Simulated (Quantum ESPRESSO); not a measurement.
A working Quantum ESPRESSO input for ZnGa2O4 (Fd-3m, 14 atoms in the cell) (DFT, PBE, plane waves, PseudoDojo standard norm-conserving (PBE) pseudopotentials):

```fortran
&CONTROL
    calculation = 'scf'
    outdir = './work'
    pseudo_dir = './'
    tprnfor = .true.
    tstress = .true.
/
&SYSTEM
    ibrav = 0
    nat = 14
    ntyp = 3
    ecutwfc = 85
    occupations = 'fixed'
    nbnd = 74
/
&ELECTRONS
    conv_thr = 1.0e-11
/
ATOMIC_SPECIES
Zn    65.3800  Zn.upf
Ga    69.7230  Ga.upf
O     15.9990  O.upf
ATOMIC_POSITIONS {crystal}
Zn    0.500000000    0.500000000    0.500000000
Zn    0.750000000    0.750000000    0.750000000
Ga    0.125000000    0.125000000    0.625000000
Ga    0.125000000    0.625000000    0.125000000
Ga    0.125000000    0.125000000    0.125000000
Ga    0.625000000    0.125000000    0.125000000
O     0.886510000    0.340470000    0.886510000
O     0.363490000    0.363490000    0.363490000
O     0.340470000    0.886510000    0.886510000
O     0.363490000    0.363490000    0.909530000
O     0.886510000    0.886510000    0.340470000
O     0.909530000    0.363490000    0.363490000
O     0.886510000    0.886510000    0.886510000
O     0.363490000    0.909530000    0.363490000
K_POINTS {automatic}
3 3 3  0 0 0
CELL_PARAMETERS {bohr}
   0.000000000     7.882406714     7.882406714
   7.882406714     0.000000000     7.882406714
   7.882406714     7.882406714     0.000000000
```

The run converged in 12 iterations: free energy E − TS -23307.5937 eV; top of the valence band (on the code's own zero) 9.62 eV; gap on the k-point mesh 2.66 eV; pressure 6.75 GPa; largest force (vector length) 0.157 eV/Å. Each of these slips is then made, one at a time:

(1)
```diff
-ATOMIC_POSITIONS {crystal}
+ATOMIC_POSITIONS {cartesian}
```

(2)
```diff
-O     15.9990  O.upf
+O     15.9990  O
```

Problem. What happens in each case?

Solution. 
(1) A value that the program does not know. The program stopped before any SCF iteration.
```
Error in routine read_cards (1):
unknown option for ATOMIC_POSITION: ATOMIC_POSITIONS {CARTESIAN}
```

(2) A potential or basis that cannot be found. The program stopped before any SCF iteration.
```
Error in routine readpp (1):
file ./O not found
```

The starting cell comes from a database of computed structures (which also holds hypothetical and non-ambient phases and stackings), without a prior relaxation at this level. In the base run, with a pressure of about 7 GPa the cell is away from its equilibrium volume at this level.

Left out of this page: 4 runs of the series outside the window shown, repeating another row's setting, or not comparable.
